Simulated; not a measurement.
A structure of tetragonal BaTiO3 strained to silicon (strained as in a stack) off equilibrium:

```xyz
5
Lattice="3.8679 0.0000 0.0000 0.0000 3.8679 0.0000 0.0000 0.0000 4.2644" Properties=species:S:1:pos:R:3 pbc="T T T"
Ba     0.0000     0.0000     0.0373
Ti     1.9339     1.9339     2.2430
O      1.9339     1.9339     4.0814
O      0.0000     1.9339     2.0367
O      1.9339     0.0000     2.0367
```

The numbers are results of PBE (plane waves to 420 eV, PAW), not measurements. Scalar-relativistic, without spin–orbit coupling; the runs are not spin-polarised. Its k-point mesh 7×7×6, Fermi–Dirac width 0.01 eV.

Problem. What forces act on the atoms (eV/Å, in the order given), and what is the pressure?

Solution. 
```csv
atom,Fx,Fy,Fz
Ba1,0.000,0.000,0.004
Ti2,0.000,0.000,0.342
O3,0.000,0.000,-0.152
O4,0.000,0.000,-0.097
O5,0.000,0.000,-0.097
```

Pressure: 8.37 GPa.
